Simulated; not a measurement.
Results of dielectric-dependent PBEsol hybrid (PAW) for SbSBr (model structure, started from the BiTeI type, P3m1, No. 156, 3 atoms in the cell).

Run with plane-wave cutoff 460 eV, 9×9×4 k mesh (along the axes of the cell as run), Fermi–Dirac smearing 0.01 eV, exact-exchange fraction 0.104 as found, scalar-relativistic PAW data made under PBE.

Cell (relaxed with PBE-D3(BJ)):

```yaml
crystal:
  lattice:
    - [3.93460, 0.00000, 0.00000]
    - [-1.96730, 3.40746, 0.00000]
    - [0.00000, 0.00000, 6.20931]
  atoms:
    - { symbol: Sb, position: [0.00000, 0.00000, 0.91009] }
    - { symbol: S, position: [0.66667, 0.33333, 0.68586] }
    - { symbol: Br, position: [0.33333, 0.66667, 0.22336] }
```

### Question
Estimate the band gap, smallest direct gap on the k points sampled and direct gap at Γ that the calculation returns.

### Answer

* **band gap**: 1.64 eV
* **smallest direct gap on the k points sampled**: 1.72 eV
* **direct gap at Γ**: 2.93 eV

Note: the relaxation could raise the start's symmetry but not lower it, so the cell can be a saddle point; cell and atoms aren't relaxed at this level (pressure -1.0 GPa).

Spin–orbit coupling is not included.

A model structure was made by putting elements into a prototype or built by hand; it is no filed structure, need not be a known phase, and can be a saddle point held by its symmetry.
